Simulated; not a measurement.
A run: LiF with a change (biaxial strain −0.42 %, plane normal [111], relaxed out of plane); PBE, no spin-orbit coupling.

Input:

Input:
```yaml
crystal:
  lattice:
    - [2.8644376409, 0, 0]
    - [1.4322188204, 2.4806757646, 0]
    - [1.4322188204, -0.8268919215, 2.3536001481]
  atoms:
    - { symbol: Li, position: [0, 0, 0] }
    - { symbol: F, position: [0, 0.5, 0.5] }
basis: { ecutwfc: 420, ecutrho_ratio: 4, xc_grid: 2, fft_grid_basis: typed }
kpoints: { mp_grid: { grid: [14, 14, 14] } }
hamiltonian:
  xc: pbe
  dispersion: none
  pseudopotentials: { kind: paw }
scf: { occupations: { method: fermi_dirac, width: 0.05 } }
relax: { f_tol: 0.005, max_steps: 50, cell: { stress_tol: 0.01, fix: [a, b, gamma] } }
output: { forces: true, stress: true }
checkpoint: { write: state.ck, write_every: 1000 }
```

Output (explanatory and most iteration lines left out):

```
Relaxation: its limit of steps is 50 (relax.max_steps)
Pseudopotential: Li, paw, valence charge 3
Pseudopotential: F, paw, valence charge 7
Crystal: 2 atoms, lattice volume = 16.724 Å³
Basis set: ecut = 420 eV, 331 PW (Γ), exchange–correlation on 40×40×40 points (8 copies of the dense FFT grid, shifted against one another)
Bands: 9, of which v1, the nominal top of the filled ones, is band 5 counted from 1 (4 counted from 0)
Symmetry: 12 space group operations
Space group: R-3m (ITA 166), of the structure as read, at distance tolerance 2.6e-5 Å
k-points: 288 of 2744
Functional: x = pbe(κ = 0.804, μ = 0.2195149727645171), c = pbe(β = 0.06672455060314922)
SCF iter   1: F=—  HF=-1016.170489 eV  |F-HF|=—  |Δ(HF+E_count)|=         —  Δρ=8.67e-4  dr2=6.29e-5  ethr=1.77e-3  ⟨swp⟩=5.4  Hψ=16006  notcnv=0
SCF iter   2: F=—  HF=-1016.170458 eV  |F-HF|=—  |Δ(HF+E_count)|=   3.15e-5  Δρ=1.24e-3  dr2=1.56e-4  ethr=6.29e-7  ⟨swp⟩=2.0  Hψ=5810  notcnv=0
SCF 1 converged in 7 iterations: F = -1016.170446 eV  dr2 = 3.17e-8
relax step   1: F+E_penalty+E_count = -1016.17044624 eV  Δ(F+E_penalty+E_count) = +0.000e0 eV  max|allowed force component| = 4.273e-30 eV/Å  Δτ_max = 0.0000 Å  P = +0.430 GPa  Ω = 16.724 Å³  fix = [a, b, gamma]  reactions: a +0.688, b +0.688 GPa  (7 SCF iters, dr2 threshold 1.00e-7 eV, accepted)
[... steps on the carried basis left out ...]
relax step   3: F+E_penalty+E_count = -1016.17048394 eV  Δ(F+E_penalty+E_count) = -1.704e-5 eV  max|allowed force component| = 1.643e-29 eV/Å  Δτ_max = 0.0000 Å  P = +0.471 GPa  Ω = 16.716 Å³  energy of the carried Pulay correction = +3.543e-5 eV  fix = [a, b, gamma]  reactions: a +0.706, b +0.706 GPa  (4 SCF iters, dr2 threshold 4.07e-9 eV, accepted)
Crystal: 2 atoms, lattice volume = 16.716 Å³
SCF iter   1: F=—  HF=-1016.170372 eV  |F-HF|=—  |Δ(HF+E_count)|=         —  Δρ=1.84e-5  dr2=2.72e-8  ethr=8.94e-7  ⟨swp⟩=2.3  Hψ=21934  notcnv=0
SCF iter   2: F=—  HF=-1016.170446 eV  |F-HF|=—  |Δ(HF+E_count)|=   7.34e-5  Δρ=1.95e-5  dr2=4.07e-8  ethr=2.72e-10  ⟨swp⟩=2.0  Hψ=4032  notcnv=0
SCF 4 converged in 5 iterations: F = -1016.170446 eV  dr2 = 2.93e-13
SCF converged after 5 iterations
Free energy (F): -1016.170446 eV
Internal energy: -1016.170446 eV  (E = F + TS)
E sigma→0 (E₀):  -1016.170446 eV
Fermi energy:    5.373463 eV
--- Forces (eV/Å), atoms counted from 1 ---
  atom   1  Li    -0.00000000     0.00000000     0.00000000
  atom   2  F     -0.00000000    -0.00000000     0.00000000
--- Stress (GPa, compression-positive) ---
        0.703493      -0.000000       0.000000
       -0.000000       0.703493      -0.000000
        0.000000      -0.000000      -0.008310
  P = ⅓ Tr σ = 0.4662 GPa (4.662 kbar)
--- Relaxed structure (3 steps of the walk, 3 accepted, 1 SCFs on fresh bases) ---
  cell:  # Å, volume = 16.7156 Å³
    - [2.8644376409139904, 2.886760231551862e-11, 4.056829644407222e-11]
    - [1.4322188204319954, 2.480675764602317, 2.7175054847335793e-12]
    - [1.4322188204320123, -0.8268919214982027, 2.3524044052506565]
  atoms:
    - { symbol: Li, position: [3.501868912711545e-37, -6.087143781507649e-48, -6.036065913026556e-48] }
    - { symbol: F, position: [5.551115123125783e-17, 0.4999999999999999, 0.4999999999999998] }
```

No phonon test of stability was made. The cell was made from LiF in the rock salt structure (space group Fm-3m, No. 225) by this change: biaxial strain −0.42 %, plane normal [111], relaxed out of plane.
